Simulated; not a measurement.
Starting structure for S on the 1x1 (110) surface of zinc-blende GaAs (cut with top plane As + Ga), one in a 2x1 cell, started at the site 'hollow As'.

Host crystal: zinc-blende GaAs, with a band gap (PBE, scalar-relativistic without spin-orbit coupling).

```
CELL_PARAMETERS angstrom
      8.12558     0.00000     0.00000
      0.00000     5.74565     0.00000
      0.00000     0.00000    27.50000
ATOMIC_POSITIONS crystal
  As 0.00000 0.76212 0.34384
  As 0.50000 0.76212 0.34384
  Ga 0.25000 0.55290 0.36878
  Ga 0.75000 0.55290 0.36878
  As 0.25000 0.22684 0.42632
  As 0.75000 0.22684 0.42632
  Ga 0.00000 0.97491 0.42348
  Ga 0.50000 0.97491 0.42348
  As 0.00000 0.73504 0.50000
  As 0.50000 0.73504 0.50000
  Ga 0.25000 0.48141 0.50000
  Ga 0.75000 0.48141 0.50000
  As 0.25000 0.22684 0.57368
  As 0.75000 0.22684 0.57368
  Ga 0.00000 0.97492 0.57653
  Ga 0.50000 0.97492 0.57653
  As 0.00000 0.76211 0.65617
  As 0.50000 0.76211 0.65617
  Ga 0.25000 0.55290 0.63122
  Ga 0.75000 0.55290 0.63122
  S  0.00000 0.55290 0.72744
```

Level of theory: PBE (plane waves to 420 eV, PAW).

Model: 21-atom slab, 8.6 Å thick at the start under the adsorbate (thin: gaps and levels are the slab's own), 3x4x1 mesh, Fermi-Dirac 0.01 eV, dipole correction, 8 atoms held, the rest relaxed; held to the start's symmetry, so lower structures may exist; spin-polarised, no spin-orbit, no U, no dispersion correction. Held atoms (counted from 1): 1, 2, 3, 4, 5, 6, 7, 8.

Problem. Which atoms move most when this structure relaxes, how far, and what energy is gained?

Solution. the energy falls by 1.51 eV; the adsorbate broke or entered a bond of the host. The run ends with a moment of 0.0 μB a cell. At the end it is bonded to 3 Ga. In PBE it is, or lies within 0.03 eV of, the lowest of the starts that converged. Moves over a fifth of the largest (Å, atoms counted from 1):

```tsv
atom	Δx	Δy	Δz
S21	0.00	-1.07	-1.35
As17	0.00	-0.18	-1.69
Ga15	0.00	0.99	0.80
```

Path of the relaxation:

```csv
step,E − E_final (eV)
1,1.508
5,0.841
8,0.554
13,0.485
16,0.470
21,0.397
24,0.047
28,0.000
```
